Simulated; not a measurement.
## A computed series for VN: response to strain

Start from VN in the rock salt structure (space group Fm-3m, No. 225; ferromagnetic; relaxed with 0.1 eV smearing).

```xyz
2
Lattice="0.0000 2.0582 2.0582 2.0582 0.0000 2.0582 2.0582 2.0582 0.0000" Properties=species:S:1:pos:R:3 pbc="T T T"
N      0.0000     0.0000     0.0000
V      2.0582     2.0582     2.0582
```

Cartesian axes are those of the cell as printed.

Strains are applied to the cell and any free atomic positions relax; under biaxial strain the out-of-plane vector relaxes too; under stress the whole cell relaxes.

Calculations: r2SCAN (plane waves to 500 eV, PAW, spin-orbit coupling left out).

Notes on the quantities. pressure: mean of the normal stresses, compression positive; energy relative to the base: free energy F.

| case | space group | pressure | energy relative to the base | largest site moment | magnetic state |
|---|---|---|---|---|---|
| base | Fm-3m (No. 225) | 0.0 GPa | 0 meV/atom | 0.65 μB | ferromagnetic |
| biaxial strain −1.44 %, plane normal [001], relaxed out of plane | I4/mmm (No. 139) | 5.6 GPa | +6.0 meV/atom | 0.00 μB | non-magnetic |
| biaxial strain +2.27 %, plane normal [111], relaxed out of plane | R-3m (No. 166) | -4.3 GPa | +8.0 meV/atom | 0.93 μB | ferromagnetic |
| isotropic strain +2.08 % | Fm-3m (No. 225) | -10.9 GPa | +19 meV/atom | 1.13 μB | ferromagnetic |
| uniaxial strain ε_xx = +1.66 % | I4/mmm (No. 139) | -2.5 GPa | +2.9 meV/atom | 0.84 μB | ferromagnetic |
| uniaxial strain ε_xx = +3.99 % | I4/mmm (No. 139) | -5.4 GPa | +15 meV/atom | 1.01 μB | ferromagnetic |
| uniaxial strain ε_yy = −0.85 % | I4/mmm (No. 139) | 1.7 GPa | +0.9 meV/atom | 0.53 μB | ferromagnetic |
| uniaxial strain ε_yy = +2.91 % | I4/mmm (No. 139) | -4.3 GPa | +8.3 meV/atom | 0.94 μB | ferromagnetic |
| tensor shear ε_xy = +0.93 % | Immm (No. 71) | 0.3 GPa | +0.9 meV/atom | 0.66 μB | ferromagnetic |
| uniaxial stress, 1 GPa compression along x | I4/mmm (No. 139) | – | +0.1 meV/atom | 0.62 μB | ferromagnetic |

Other magnetic orders, which the real material may have, were not ruled out. Beyond what the load breaks, stability against distortions was not tested. Starting moments died away, wholly or in part, for biaxial strain −1.44 %, plane normal [001], relaxed out of plane and the base; another magnetic solution may exist.

The program is a code for electronic structure.
